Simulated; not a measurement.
**A short convergence ladder for Li2CrCl4 (Cm, 7 atoms in the cell)**

```
CELL_PARAMETERS angstrom
      3.75480    -5.09244     0.00000
      3.75480     5.09244     0.00000
     -0.36342     0.00000     3.79179
ATOMIC_POSITIONS crystal
  Li 0.00000 0.50000 0.50000
  Li 0.50000 0.00000 0.50000
  Cr 0.00064 0.00064 0.01319
  Cl 0.24177 0.24177 0.46426
  Cl 0.75823 0.75823 0.53574
  Cl 0.23677 0.76323 0.00000
  Cl 0.76323 0.23677 0.00000
```
Moments meant for the start (each program seeds them in its own way; μB, in the order of the atoms Li Li Cr Cl Cl Cl Cl): 0.0 0.0 3.0 0.0 0.0 0.0 0.0.

Base method: PBEsol, default PAW files made with PBE (plane waves).

Base settings: basis.ecutwfc = 420 eV; kpoints.mp_grid.grid = 3 3 6; hamiltonian.xc = pbesol; hamiltonian.pseudopotentials = {kind: paw} (the program's default PAW files); magnetization.spin_polarized = true; scf.occupations.method = fermi_dirac; scf.occupations.width = 0.05 eV.

**The width of Fermi-Dirac smearing**

The mesh stays at the base's, so the ladder's end is converged at best in this setting alone.

In metals, narrow widths need finer meshes than wide ones. Here the free and internal energies agree at 0.02 eV, so no partly filled levels are left at the mesh's points.

Only energies and the net moment are tabulated.

At 1 eV the run ends without a magnetic moment, so the energies in that row also hold the loss of magnetism.

| scf.occupations.width | free energy less the last step's (meV/atom) | energy extrapolated to zero width less the last step's (meV/atom) | net moment (μB/atom) |
|---|---|---|---|
| 1 eV | -481.91 | 125.34 | 0.000 |
| 0.5 eV | -72.85 | 19.08 | 0.532 |
| 0.2 eV | -7.20 | 2.92 | 0.571 |
| 0.1 eV | -0.67 | 0.73 | 0.571 |
| 0.02 eV | 0.00 | 0.00 | 0.571 |

Widest scf.occupations.width that holds the net moment within 0.05 μB/atom of the last step, with all finer ones: 0.5 eV; the step before is off by 0.57 μB/atom.

Widest scf.occupations.width that holds the free energy within 5 meV/atom of the last step, with all finer ones: 0.1 eV; the step before is off by 7.2 meV/atom.

Widest scf.occupations.width that holds the energy extrapolated to zero width within 2 meV/atom of the last step, with all finer ones: 0.1 eV; the step before is off by 2.9 meV/atom.

On the base run: the starting cell comes from a database of computed structures (which also holds hypothetical and non-ambient phases and stackings), without a prior relaxation at this level. Its lattice was rescaled by up to half a per cent. One atom was moved a little off its site on purpose. With one magnetic atom in the cell only a parallel order is possible. The program's pressure includes its estimate of the finite-basis (Pulay) stress.

Keys are those of the program.
